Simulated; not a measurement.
## H interstitial (monoclinic HfO2 host)

All values below come from PBE, PAW (plane waves to 420 eV). A 2×2×2 supercell of 96 sites was used; the energies come from a 2×2×2 shifted sampling of its zone. Site at the start: void with 3O nearest, no. 1. Energies of charged states are corrected for periodic images (point charge plus alignment at distant sites). Dielectric constants: PBE linear response of the host. Host gap at this level: 4.04 eV. These values are not converged in cell size to better than tenths of an eV. PBE underestimates the host's gap, which shifts levels and can delocalise carriers. Spin–orbit coupling is left out, which matters for these heavy elements. Each state is the lowest found from its start.

Formation energies E_f are given with the Fermi level at the valence-band maximum. Chemical conditions: Hf-rich (Δμ(H) = -0.71 eV, bounded by HfH2 (I4/mmm); only phases computed here count, gases as isolated molecules at 0 K); O-rich (Δμ(H) = -1.25 eV, bounded by H2O molecule; only phases computed here count, gases as isolated molecules at 0 K). Reference phases: H: H2 molecule in a box.

The name describes the start; the neighbours show where the added atom ended.

```csv
charge,moment (μB),point group,largest move off a lattice site (Å),neighbours of the added atom at the end (Å),image correction with alignment (eV),"E_f, Hf-rich (eV)","E_f, O-rich (eV)"
+1,not spin-polarised,C1,0.20,"O 0.98, O 2.15, O 2.21, O 2.35, Hf 2.43, Hf 2.44",0.11,-0.79,-0.25
0*,quenched,C1,0.19,"O 0.98, O 2.12, O 2.21, O 2.37, Hf 2.42, Hf 2.43, O 2.63",–,–,–
−1*,not spin-polarised,C1,0.18,"O 0.98, O 2.12, O 2.22, O 2.38, Hf 2.42, Hf 2.42, O 2.60",–,–,–
```

* At this level the carrier isn't localised at the defect: at charge 0 electrons occupy the conduction band; at charge −1 electrons occupy the conduction band. Such a state is shallow or no state of the defect, and this cell gives it no level.

Point groups are those of the whole cell at tolerances of 0.03 and 0.1 Å ("near" where only the looser one holds); none is given for unsettled states.

Starting moments that weren't kept: charge 0 began with 1 μB and ended with 0.0.

Flagged in the runs: a host whose relaxation on this sampling wasn't shown to rest, a strain field that reaches the edge of the cell.
